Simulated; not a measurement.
Model: Si(100) 2x1 dimer surface, one row of 4 dimers, 5 layers, bottom layer H-capped and fixed, every top atom capped by H; cell 7.7 x 15.3 Å; two neighbouring H replaced by SH; about 5 Å thick over the host's atoms, 24 atoms held; the lower dihydride is canted and the layers over it are shifted sideways by a few tenths of an Å, alike in all states. Computed with PBE-D3(BJ) (plane waves to 420 eV, PAW). Sampling: 2x1x1 k points. The slab states were run without spin polarisation. No Hubbard U. A thicker slab, a larger cell or a denser mesh can move such energies by a tenth of an eV or more. No zero-point or entropy terms are included.

Step: the surface fragment of DMZ exchanges a second ligand with a neighbouring S-H group, starting from the surface left by an earlier step (DMZ exchanges a ligand with a surface S-H group and alkane forms), after CH4 has left. Start, atoms near the reaction:…

```
atom     x (Å)  y (Å)   z (Å)
------  ------  -----  ------
H(30)    1.171  4.451   9.003
Si(32)   1.683  8.319   7.551
S(62)   -2.999  8.379   9.704
S(64)    0.866  8.478   9.586
H(65)    1.865  7.746  10.154
Zn(a0)  -1.327  6.936  10.029
C(a5)   -0.686  5.310  10.879
H(a6)   -1.258  5.146  11.803
H(a7)   -0.841  4.445  10.223
H(a8)    0.380  5.380  11.126
```

An image on its path:

```
atom     x (Å)  y (Å)   z (Å)
------  ------  -----  ------
H(30)    1.197  4.370   8.993
Si(32)   1.637  8.356   7.578
S(62)   -3.200  8.304   9.728
S(64)    1.077  8.709   9.622
H(65)    0.196  6.643  10.197
Zn(a0)  -1.053  8.171   9.581
C(a5)   -0.289  5.762  10.668
H(a6)   -0.913  6.027  11.529
H(a7)   -0.859  5.159   9.954
H(a8)    0.593  5.215  11.005
```

Which atoms feel the largest forces, and does the image come before the top or after it?


```json
[
 {"atom": "Zn(a0)", "Fx": "0.14", "Fy": "0.56", "Fz (eV/Å)": "-0.18"},
 {"atom": "H(65)", "Fx": "-0.32", "Fy": "-0.43", "Fz (eV/Å)": "0.14"},
 {"atom": "H(a8)", "Fx": "-0.02", "Fy": "-0.34", "Fz (eV/Å)": "0.20"}
]
```
The image lies after the top, -0.56 eV over the start.

Here DMZ is dimethylzinc.
